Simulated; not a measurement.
(InP)7/(CdSe)9 zinc blende (110) superlattice on GaSb (CdSe held in this type, which need not be the stable form) (the substrate's cell is 0.3 % off cubic on its mesh, so the two in-plane strains differ)

A (110) superlattice of 7 layers of InP and 9 of CdSe (both in the zinc blende type), in-plane lattice that of GaSb; the cell holds In7P7Cd9Se9 (CdSe held in this type, which need not be the stable form); the substrate's cell, relaxed on its own mesh, departs from cubic by 0.3 %.

These are PBE (plane waves to 420 eV, PAW) values and carry that method's errors. Spin–orbit coupling is left out; PBE gaps are too small against experiment. Its k-point mesh 6×4×1, Fermi–Dirac width 0.01 eV.

| Property | Result |
|---|---|
| period | 34.10 Å |
| in-plane lattice vector | 4.400 Å |
| strain of bulk InP held on this lattice, in plane and along the normal | +4.41 and +4.06 %, then -2.27 % |
| strain of bulk CdSe held on this lattice, in plane and along the normal | +0.42 and +0.08 %, then -0.24 % |
| PBE gap of the superlattice over the mesh and listed points off it | 0.19 eV |

```xyz
32
Lattice="4.3996 0.0000 0.0000 0.0000 6.2011 0.0000 0.0000 0.0000 34.0955" Properties=species:S:1:pos:R:3 pbc="T T T"
In     0.0000     0.0408     0.0452
P      2.1998     1.4724    -0.0396
In     2.1998     3.0553     2.0165
P      0.0000     4.5508     2.0196
In     0.0000    -0.0426     4.0817
P      2.1998     1.4577     4.0811
In     2.1998     3.0558     6.1389
P      0.0000     4.5557     6.1389
In     0.0000    -0.0426     8.1961
P      2.1998     1.4577     8.1967
In     2.1998     3.0553    10.2613
P      0.0000     4.5508    10.2582
In     0.0000     0.0408    12.2326
P      2.1998     1.4724    12.3174
Cd     2.1998     3.0499    14.3383
Se     0.0000     4.6795    14.4425
Cd     0.0000     0.0687    16.6342
Se     2.1998     1.6114    16.6270
Cd     2.1998     3.1594    18.8160
Se     0.0000     4.7033    18.8117
Cd     0.0000     0.0595    20.9993
Se     2.1998     1.6028    21.0013
Cd     2.1998     3.1602    23.1867
Se     0.0000     4.7038    23.1867
Cd     0.0000     0.0595    25.3741
Se     2.1998     1.6028    25.3720
Cd     2.1998     3.1594    27.5573
Se     0.0000     4.7033    27.5616
Cd     0.0000     0.0687    29.7392
Se     2.1998     1.6114    29.7464
Cd     2.1998     3.0499    32.0351
Se     0.0000     4.6795    31.9308
```
